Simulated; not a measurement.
Starting geometry of a relaxation of a model of amorphous In9Ga9Zn9O37Sr, as a machine-learned potential (CHGNet) left it. It is a model cell: composition and starting density were chosen by hand, and all elements were melted together.

```
Ga9In9SrZn9O37
1.0
    9.39173     0.00000     0.00000
    0.00000     9.39173     0.00000
    0.00000     0.00000     9.39173
In Ga Zn O Sr
9 9 9 37 1
Direct
  0.96554   0.84538   0.49087
  0.66757   0.07962   0.37375
  0.58769   0.75575   0.35698
  0.10825   0.47922   0.35726
  0.74461   0.24884   0.79237
  0.29552   0.94833   0.08480
  0.77005   0.48202   0.34175
  0.06345   0.44570   0.75579
  0.27343   0.31502   0.04042
  0.65154   0.92667   0.03430
  0.93107   0.21482   0.52340
  0.13310   0.64679   0.02997
  0.40518   0.60451   0.80833
  0.28508   0.67966   0.50376
  0.20951   0.12201   0.39598
  0.25705   0.92208   0.65116
  0.45298   0.09806   0.83829
  0.06610   0.10477   0.80498
  0.46001   0.62885   0.11695
  0.66210   0.92010   0.65622
  0.33638   0.29638   0.63055
  0.45065   0.41888   0.34878
  0.72259   0.58044   0.66596
  0.90630   0.78811   0.18800
  0.91738   0.82231   0.83400
  0.59968   0.27445   0.10645
  0.74389   0.57149   0.98771
  0.49479   0.85437   0.14731
  0.32021   0.68816   0.97065
  0.62464   0.56935   0.48473
  0.27387   0.32501   0.41895
  0.87985   0.07599   0.87439
  0.09043   0.26725   0.92728
  0.01506   0.06769   0.41127
  0.99740   0.61713   0.88776
  0.10184   0.82678   0.10844
  0.70458   0.08078   0.14649
  0.08047   0.23832   0.65123
  0.38051   0.62719   0.34111
  0.76203   0.35757   0.99644
  0.81286   0.77576   0.65124
  0.94547   0.64183   0.34323
  0.19318   0.84809   0.46225
  0.05968   0.92001   0.70599
  0.84947   0.40662   0.66696
  0.44425   0.42126   0.12929
  0.93314   0.33086   0.35808
  0.54188   0.93030   0.48557
  0.14238   0.55701   0.56527
  0.29779   0.43479   0.79628
  0.43738   0.15062   0.02707
  0.21002   0.12665   0.19528
  0.31515   0.09000   0.56152
  0.58508   0.95246   0.84753
  0.76666   0.12111   0.58054
  0.59790   0.58717   0.83364
  0.79243   0.87942   0.34059
  0.62327   0.29771   0.33042
  0.36570   0.74829   0.67230
  0.13708   0.47960   0.13574
  0.52272   0.24390   0.73241
  0.26775   0.01480   0.84699
  0.66668   0.61164   0.18745
  0.79694   0.79294   0.00574
  0.94332   0.18413   0.12478
```

These are PBE, scalar-relativistic without spin-orbit coupling (plane waves to 420 eV, PAW) values and carry that method's errors. Sampling: the zone centre alone; Fermi-Dirac width 0.02 eV; no spin polarisation. The cell may change its shape at fixed volume.

Neighbours within In-In 3.12 Å, In-Ga 2.90 Å, In-Zn 2.90 Å, In-O 2.68 Å, In-Sr 3.65 Å, Ga-Ga 2.68 Å, Ga-Zn 2.68 Å, Ga-O 2.54 Å, Ga-Sr 3.43 Å, Zn-Zn 2.68 Å, Zn-O 2.32 Å, Zn-Sr 3.43 Å, O-O 1.58 Å, O-Sr 3.13 Å, Sr-Sr 4.18 Å count as bonded. Two cations that share two anions don't count as bonded, nor two that share one unless they lie closer than In-In 3.04 Å, In-Ga 2.82 Å, In-Zn 2.82 Å, In-Sr 3.55 Å, Ga-Ga 2.61 Å, Ga-Zn 2.61 Å, Ga-Sr 3.34 Å, Zn-Zn 2.61 Å, Zn-Sr 3.34 Å, Sr-Sr 4.07 Å.

Q: What does the relaxation do?

A: The energy falls by 9 meV/atom in 17 steps, and the largest force component goes from 0.34 to 0.017 eV/Å. The calculation finished and met its thresholds. Stress components of up to 3.2 GPa stay. Mean coordination at one set of cut-offs (metal atoms count anions alone where O, N, F or Cl are present): In 5.56 to 5.44, Ga 4.33 to 4.33, Zn 4.22 to 4.22, O 3.62 to 3.62, Sr 7.00 to 8.00.

Q: Which 12 atoms move most, and how (Å, apart from the cell's own change and a common shift)?

A: 
```tsv
atom	dx	dy	dz
In7	-0.01	-0.05	0.25
Zn27	-0.24	0.02	0.10
Sr65	-0.07	0.24	-0.06
O52	0.15	-0.16	0.08
Zn25	0.01	-0.20	-0.04
Ga16	-0.08	-0.01	0.18
O32	-0.10	0.17	0.01
O30	-0.13	-0.12	0.08
O56	-0.08	0.17	0.03
Ga15	0.07	-0.16	0.06
O45	-0.01	0.19	-0.01
O33	0.15	-0.11	0.02
```
